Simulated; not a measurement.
**Step by step: formation energy of TiBiNO2 (P4mm) from the elements**

We look at the formation energy of TiBiNO2 (P4mm) from the elements. Reaction: Bi (R-3m) + Ti (hcp) + 1/2 N2 (gas) + O2 (gas) → TiBiNO2 (P4mm). Negative: the products are lower in energy. The value is per atom of the solid.

TiBiNO2 (P4mm), 5 atoms in the cell; this is a structure built by hand that this text hasn't matched to a measured one; spin state with r2SCAN: run without spin. Conventional cell: a = 3.715 Å, b = 3.715 Å, c = 4.771 Å, α = 90.00°, β = 90.00°, γ = 90.00°.

The program with PAW potentials; structures come from r2SCAN relaxations, nuclei static, no net charge. The program runs with its default PAW set. A dispersion term (D3(BJ), or D4 for r2SCAN) was computed beside these levels and is taken off wherever the name lacks it. Spin-orbit coupling is left out.

Total energies of the cells in eV, at zero smearing width. They compare only within one column; the weights balance every element.

```tsv
cell	atoms	weight	r2SCAN
TiBiNO2 (P4mm)	5	+2	-16440.59510
Bi (R-3m)	2	−1	-24822.11137
Ti (hcp)	2	−1	-5008.73755
N2 (gas)	2	−1	-769.62400
O2 (gas)	2	−2	-1131.96621
```

r2SCAN: 2 × (-16440.59510) − (-24822.11137) − (-5008.73755) − (-769.62400) − 2 × (-1131.96621) = -16.785 eV; dividing by 10 atoms gives -1.68 eV/atom.

What follows from the r2SCAN value: A formula unit of TiBiNO2 has 5 atoms, so it forms with -1.6785 × 5 = -8.393 eV, or -809.8 kJ/mol at 96.485 kJ/mol per eV.
